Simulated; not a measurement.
Consider Pt vacancy in TiPt3 (Pm-3m), neutral cell. Computed with PBE, PAW (plane waves to 420 eV).

Settings: 32 host sites, the relaxed PBE lattice, a 2×2×2 k-point mesh shifted by half a step, smearing 0.10 eV, spin-restricted, no image-charge correction. Energies are static. Spin-orbit coupling is left out. Forms of the defect that were not tried may lie lower. The order of the sites in energy changes with the mesh.

Barriers: single points on a 4×4×4 k-point mesh shifted by half a step at the bands' geometries (they differ from the bands' own by up to 0.13 eV, and are uncertain by about as much).

The step: Ti moves across to the other sublattice, leaving an antisite beside a new vacancy. Atoms about the jump, Cartesian Å from the middle of the jump, before and after:

| atom | x0 | y0 | z0 | x1 | y1 | z1 |
|---|---|---|---|---|---|---|
| Ti1 | -0.87 | -0.87 | 0.00 | 0.87 | 0.87 | 0.00 |
| Pt2 | -0.90 | 1.05 | 1.93 | -0.93 | 1.05 | 1.96 |
| Pt3 | 1.05 | -0.90 | -1.93 | 1.05 | -0.93 | -1.97 |
| Pt4 | -0.90 | 1.05 | -1.93 | -0.93 | 1.05 | -1.97 |
| Pt5 | 1.05 | -0.90 | 1.93 | 1.05 | -0.93 | 1.96 |
| Pt6 | -2.90 | 1.05 | 0.00 | -2.88 | 1.06 | 0.00 |
| Pt7 | 1.05 | -2.90 | 0.00 | 1.06 | -2.87 | 0.00 |
| Ti8 | -0.87 | 2.97 | 0.00 | -0.99 | 3.08 | 0.00 |
| Ti9 | 2.97 | -0.87 | 0.00 | 3.09 | -0.99 | 0.00 |

Q: Predict the transition state.

A: 
```
atom      x      y      z
----  -----  -----  -----
Ti1    0.06   0.05  -0.01
Pt2   -0.94   1.07   2.06
Pt3    1.08  -0.95  -2.08
Pt4   -0.94   1.07  -2.08
Pt5    1.08  -0.95   2.06
Pt6   -2.84   1.03  -0.01
Pt7    1.03  -2.85  -0.01
Ti8   -0.93   3.07  -0.01
Ti9    3.07  -0.94  -0.01
```
It lies 1.04 eV above the start and 0.84 eV above the end. The saddle point's order was not checked, and it lies on a symmetry element of the cell, where a band can be held.
